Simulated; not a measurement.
## CdS: biaxial strain −2.41 %, plane normal [001], relaxed out of plane

Base system: CdS in the zinc blende structure (space group F-43m, No. 216; a = 5.927 Å). Axes: x, y, z lie along the cube axes.

Now apply this change: biaxial strain −2.41 %, plane normal [001], relaxed out of plane (Cartesian); in-plane vectors clamped, the third vector and the atoms free.

Computed with PBE (plane waves to 420 eV, PAW, no spin-orbit coupling), earlier PAW set. k-mesh 10×10×10 (Γ-centred); smearing 0.05 eV (Fermi–Dirac).

The volume per atom falls by 0.42 Å³, from 26.03 Å³ to 25.61 Å³ and the space group changes from F-43m (No. 216) to I-4m2 (No. 119). The shortest interatomic distance drops by 0.023 bohr, from 4.850 bohr to 4.827 bohr and the energy rises by 4.7 meV/atom. The band gap falls by 0.03 eV (1.04 eV → 1.01 eV) and the gap character remains direct at Γ. The electron mass changes from 0.12 mₑ (at Γ) to 0.12 mₑ out of plane, 0.12 mₑ in plane (at Γ) and the valence-band top at Γ (three highest levels, from the VBM) becomes 0.00, 0.00, -0.19 eV (base: 0.00, 0.00, 0.00 eV). The out-of-plane strain is +3.31 % and the ratio −ε⊥/ε∥ amounts to 1.37. The mean in-plane stress (compression positive) comes out as +1.2 GPa.

Effective masses come from finite differences of ±0.01 Å⁻¹. No phonon test of stability was made. k-point labels follow each cell's own Brillouin zone.

The program is an electronic-structure code.
